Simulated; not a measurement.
A bare Rh wire along [111], 13 atoms a period, stretched and compressed along its axis from its relaxed period of 6.366 Å, atoms relaxed at each length.

These are PBE (plane waves to 420 eV, PAW) values and carry that method's errors. Mesh 1×1×10. No spin polarisation, so a magnetic state wasn't tested. One-dimensional cell, images about 11 Å apart. An idealised model, cut from the bulk lattice. Symmetry and one short period hold its shape; lower forms weren't sought. Buckling under compression is shut out by symmetry and the short period. Energies are free energies at a Fermi–Dirac width of 0.05 eV, from the unstrained cell.

| strain (%) | energy (meV a period) | axial force (nN) |
|---|---|---|
| -3.0 | [?] | [?] |
| -1.5 | +37 | -1.21 |
| 0.0 | 0 | -0.02 |
| +1.5 | +34 | +1.15 |
| +3.0 | +136 | +2.26 |
| +6.0 | [?] | [?] |

**Question.** Some entries are withheld; supply them.

**Answer.** 
- +6.0, energy (meV a period): +530
- +6.0, axial force (nN): +4.27
- -3.0, energy (meV a period): +143
- -3.0, axial force (nN): -2.36
